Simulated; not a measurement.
Take AlRu in the CsCl type structure (space group Pm-3m, No. 221; a = 3.005 Å; relaxed with 0.1 eV smearing) as the base. Axes: x, y, z lie along the cube axes.

The values are results of DFT with PBE, PAW potentials and a 420 eV plane-wave cutoff, scalar-relativistic without spin-orbit coupling, not measurements.

It is then changed as follows: biaxial strain +1.67 %, plane normal [111], relaxed out of plane (Cartesian); in-plane vectors clamped, the third vector and the atoms free.

Question: How does this affect the out-of-plane strain?

Answer: The out-of-plane strain comes out as -0.99 %.

Question: Estimate the effect on the energy relative to the base.

Answer: The energy increases by 9.4 meV/atom.

Whether these cells are dynamically stable was not tested. The final runs are not spin-polarised.
